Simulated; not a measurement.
Cell and atoms of amorphous Ga30O45:

```xyz
75
Lattice="9.8678 0.0000 0.0000 0.0000 9.8678 0.0000 0.0000 0.0000 9.8678" Properties=species:S:1:pos:R:3 pbc="T T T"
Ga     1.2074     6.4177     4.8607
Ga     3.0798     7.6107     1.6761
Ga     2.1980     2.0362     4.5337
Ga     9.0645     6.4407     7.5473
Ga     4.4719     7.1737     8.0652
Ga     7.0356     2.6555     9.1811
Ga     2.4998     9.5506     9.2078
Ga     2.6265     9.1630     6.0168
Ga     0.0676     8.2087     0.2089
Ga     6.3836     5.1415     1.4224
Ga     3.7653     2.7371     8.6475
Ga     4.9720     4.1011     6.5908
Ga     8.8432     6.5955     2.7455
Ga     8.5847     2.6797     2.0977
Ga     9.2923     1.9390     5.0824
Ga     7.6322     9.4942     2.7705
Ga     4.1916     6.5801     4.8231
Ga     9.5806     0.4164     8.1810
Ga     0.6975     9.1358     3.3153
Ga     5.1541     0.2796     1.3705
Ga     7.0338     7.8357     0.0415
Ga     6.4967     4.2511     4.1406
Ga     7.5293     9.1608     6.0398
Ga     1.8043     4.3164     6.6120
Ga     1.5202     4.5240     2.1582
Ga     5.3753     1.1015     4.8331
Ga     4.1477     2.9614     2.1642
Ga     9.6287     3.8688     9.1916
Ga     2.2132     5.8907     9.1241
Ga     5.4572     0.2571     8.2258
O      0.4083     5.6416     6.3143
O      0.9549     2.8821     5.6635
O      4.0782     7.3626     3.1952
O      3.7871     5.4923     7.9596
O      5.2151     4.3629     2.6773
O      7.3761     5.5450     3.0254
O      3.4168     2.9722     0.5175
O      1.4900     4.1661     8.5327
O      8.2258     3.0185     3.9537
O      2.5382     3.2352     3.1355
O      3.0833     7.6855     9.2938
O      8.0479     7.4713     6.3991
O      3.4550     0.7502     5.0430
O      5.0756     1.4620     2.8107
O      6.0949     1.0935     9.7598
O      8.8129     2.1903     8.7299
O      0.4915     5.6680     3.3037
O      5.6017     3.2633     8.1760
O      3.9962     7.8792     6.2816
O      2.7364     5.4016     5.1597
O      5.8098     8.3373     8.4915
O      1.5215     9.5591     7.4167
O      6.7574     9.7431     4.3623
O      8.4635     8.8496     8.9345
O      5.6171     5.4711     5.4586
O      0.7152     1.0043     3.9288
O      3.7113     0.8441     8.3607
O      8.8804     8.2995     3.5561
O      6.3995     8.7882     1.5960
O      5.6952     2.9168     5.2054
O      0.6006     6.8842     8.8217
O      2.4904     5.7448     1.1400
O      5.9498     6.3022     0.1515
O      8.5867     7.1317     1.0107
O      8.6462     0.8778     1.9519
O      0.1117     3.6841     1.2390
O      1.2267     8.1538     1.8388
O      6.1050     0.4744     6.5767
O      8.8786     0.6391     6.3543
O      0.7877     0.1291     9.7781
O      3.3366     3.1798     6.8317
O      7.2622     3.4936     0.9719
O      8.3617     4.9510     8.4298
O      3.4851     9.4657     1.1200
O      1.5727     8.2303     4.7330
```

Computed with PBE, scalar-relativistic without spin-orbit coupling (plane waves to 420 eV, PAW).

Preparation: random packing, a CHGNet melt and quench, and a DFT relaxation. O atoms were pushed apart under 1.9 Å during the dynamics, to hinder bonds among them. It is the lowest in DFT energy of 2 quenches. It is a model cell: composition and starting density were chosen by hand, and all elements were melted together. No dispersion term was used. Its density started from a set value of 4.86 and ended at 4.86 g/cm³. The simulated quench (nominally 88 K/ps over its main leg) is rapid and tends to freeze in more defects than a deposited or slowly cooled glass has. Values belong to this one cell and scatter from quench to quench. The volume was held where the preparation left it, at a PBE pressure of 0.6 GPa. Stress components on the final sampling reach 2.1 GPa.

Cut-offs for bonds: Ga-Ga 2.68 Å, Ga-O 2.38 Å, O-O 1.58 Å. Two cations that share two anions don't count as bonded, nor two that share one unless they lie closer than Ga-Ga 2.61 Å.

Task: Give the coordination numbers, mean bond lengths and angles.

Result: 
```yaml
Mean coordination of Ga by anions: 4.33 (20 with 4, 10 with 5)
Mean coordination of O: 2.89 (6 with 2, 38 with 3, 1 with 4)
Mean Ga-O bond: 1.913 Å (spread 0.078 Å, 130 counted)
Bond angle at Ga: mean 107.9°, spread 20.3°
Bond angle at O: mean 117.2°, spread 15.3°
```

Task: List the pairs of like atoms that count as bonded by the rules above.

Result: There are none by these rules.

Task: What Bader charges do the atoms carry, from a run on the zone centre alone?

Result: Means (range): Ga +1.86 e (+1.82 to +1.92), O -1.24 e (-1.27 to -1.18).
```json
[
 {"atom": "Ga1", "charge (e)": "+1.84"},
 {"atom": "Ga2", "charge (e)": "+1.88"},
 {"atom": "Ga3", "charge (e)": "+1.86"},
 {"atom": "Ga4", "charge (e)": "+1.86"},
 {"atom": "Ga5", "charge (e)": "+1.85"},
 {"atom": "Ga6", "charge (e)": "+1.88"},
 {"atom": "Ga7", "charge (e)": "+1.86"},
 {"atom": "Ga8", "charge (e)": "+1.85"},
 {"atom": "Ga9", "charge (e)": "+1.86"},
 {"atom": "Ga10", "charge (e)": "+1.84"},
 {"atom": "Ga11", "charge (e)": "+1.87"},
 {"atom": "Ga12", "charge (e)": "+1.88"},
 {"atom": "Ga13", "charge (e)": "+1.88"},
 {"atom": "Ga14", "charge (e)": "+1.85"},
 {"atom": "Ga15", "charge (e)": "+1.85"},
 {"atom": "Ga16", "charge (e)": "+1.84"},
 {"atom": "Ga17", "charge (e)": "+1.86"},
 {"atom": "Ga18", "charge (e)": "+1.88"},
 {"atom": "Ga19", "charge (e)": "+1.87"},
 {"atom": "Ga20", "charge (e)": "+1.84"},
 {"atom": "Ga21", "charge (e)": "+1.90"},
 {"atom": "Ga22", "charge (e)": "+1.89"},
 {"atom": "Ga23", "charge (e)": "+1.86"},
 {"atom": "Ga24", "charge (e)": "+1.90"},
 {"atom": "Ga25", "charge (e)": "+1.89"},
 {"atom": "Ga26", "charge (e)": "+1.92"},
 {"atom": "Ga27", "charge (e)": "+1.85"},
 {"atom": "Ga28", "charge (e)": "+1.82"},
 {"atom": "Ga29", "charge (e)": "+1.86"},
 {"atom": "Ga30", "charge (e)": "+1.84"},
 {"atom": "O31", "charge (e)": "-1.25"},
 {"atom": "O32", "charge (e)": "-1.25"},
 {"atom": "O33", "charge (e)": "-1.24"},
 {"atom": "O34", "charge (e)": "-1.24"},
 {"atom": "O35", "charge (e)": "-1.24"},
 {"atom": "O36", "charge (e)": "-1.25"},
 {"atom": "O37", "charge (e)": "-1.24"},
 {"atom": "O38", "charge (e)": "-1.25"},
 {"atom": "O39", "charge (e)": "-1.23"},
 {"atom": "O40", "charge (e)": "-1.25"},
 {"atom": "O41", "charge (e)": "-1.27"},
 {"atom": "O42", "charge (e)": "-1.20"},
 {"atom": "O43", "charge (e)": "-1.23"},
 {"atom": "O44", "charge (e)": "-1.26"},
 {"atom": "O45", "charge (e)": "-1.27"},
 {"atom": "O46", "charge (e)": "-1.24"},
 {"atom": "O47", "charge (e)": "-1.25"},
 {"atom": "O48", "charge (e)": "-1.25"},
 {"atom": "O49", "charge (e)": "-1.26"},
 {"atom": "O50", "charge (e)": "-1.27"},
 {"atom": "O51", "charge (e)": "-1.24"},
 {"atom": "O52", "charge (e)": "-1.24"},
 {"atom": "O53", "charge (e)": "-1.25"},
 {"atom": "O54", "charge (e)": "-1.27"},
 {"atom": "O55", "charge (e)": "-1.21"},
 {"atom": "O56", "charge (e)": "-1.25"},
 {"atom": "O57", "charge (e)": "-1.26"},
 {"atom": "O58", "charge (e)": "-1.26"},
 {"atom": "O59", "charge (e)": "-1.24"},
 {"atom": "O60", "charge (e)": "-1.25"},
 {"atom": "O61", "charge (e)": "-1.25"},
 {"atom": "O62", "charge (e)": "-1.23"},
 {"atom": "O63", "charge (e)": "-1.21"},
 {"atom": "O64", "charge (e)": "-1.27"},
 {"atom": "O65", "charge (e)": "-1.22"},
 {"atom": "O66", "charge (e)": "-1.24"},
 {"atom": "O67", "charge (e)": "-1.24"},
 {"atom": "O68", "charge (e)": "-1.24"},
 {"atom": "O69", "charge (e)": "-1.23"},
 {"atom": "O70", "charge (e)": "-1.18"},
 {"atom": "O71", "charge (e)": "-1.21"},
 {"atom": "O72", "charge (e)": "-1.27"},
 {"atom": "O73", "charge (e)": "-1.22"},
 {"atom": "O74", "charge (e)": "-1.23"},
 {"atom": "O75", "charge (e)": "-1.26"}
]
```
